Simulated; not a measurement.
The parent structure is KNbO$_{3}$ in the cubic perovskite structure (space group Pm-3m, No. 221; a = 3.986 Å).

One thing is altered: full substitution Nb → Ta, then cell and atoms are relaxed.

Levels (PAW): PBEsol (420 eV, spin-orbit coupling left out); HSE06 (420 eV, spin-orbit coupling left out).

The geometry is relaxed with PBEsol.

| Property | Result |
|---|---|
| PBEsol lowest conduction level above the VBM at special points | Γ 2.14 eV; X 2.30 eV; M 5.07 eV |

### Question
How does going to HSE06 change the lowest conduction level above the VBM at special points?

### Answer
The lowest conduction level above the VBM at special points goes from Γ 2.14 eV; X 2.30 eV; M 5.07 eV to Γ 3.59 eV; X 3.75 eV; M 6.69 eV.

Single points use the geometry relaxed with PBEsol. HSE06 gaps are upper bounds (no full band path). The levels and masses belong to the bands next to the band gap. Whether these cells are dynamically stable was not tested. Many cubic perovskites are stable only at high temperature; tilts and polar distortions were not tested. This is not the structure that KNbO3 has at room temperature and ambient pressure.
